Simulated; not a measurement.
## How far PBE and r2SCAN part for BAs, B → Be

Base system: BAs in the zinc blende structure (space group F-43m, No. 216; a = 4.809 Å).

(Cell as relaxed with PBE.)

Levels (PAW): PBE (420 eV, scalar-relativistic without spin-orbit coupling); r2SCAN (500 eV, no spin-orbit coupling).

Each level relaxes its own structure.

```csv
base,PBE,r2SCAN
volume per atom,13.90 Å³,13.69 Å³
lattice parameter a,4.809 Å,4.784 Å
band gap,1.21 eV,1.38 eV
```

Now apply this change: Be takes the place of B on all its sites, then cell and atoms are relaxed.

```
quantity              PBE  r2SCAN
---------------  --------  ------
volume per atom  17.32 Å³     ___
band gap             zero     ___
```

**Question.** Predict the r2SCAN column.

**Answer.** 
- volume per atom, r2SCAN: 17.14 Å³
- band gap, r2SCAN: zero

PBE's volume per atom lies 0.18 Å³ above r2SCAN's (1.1 %); the two agree on the band gap. Neither level is exact; r2SCAN is the comparison here, not a measurement.

No phonon test of stability was made. As relaxed here, BeAs is a hypothetical phase, not in the database extracts checked. All final runs are without spin polarisation. An odd electron count without spin: BeAs.
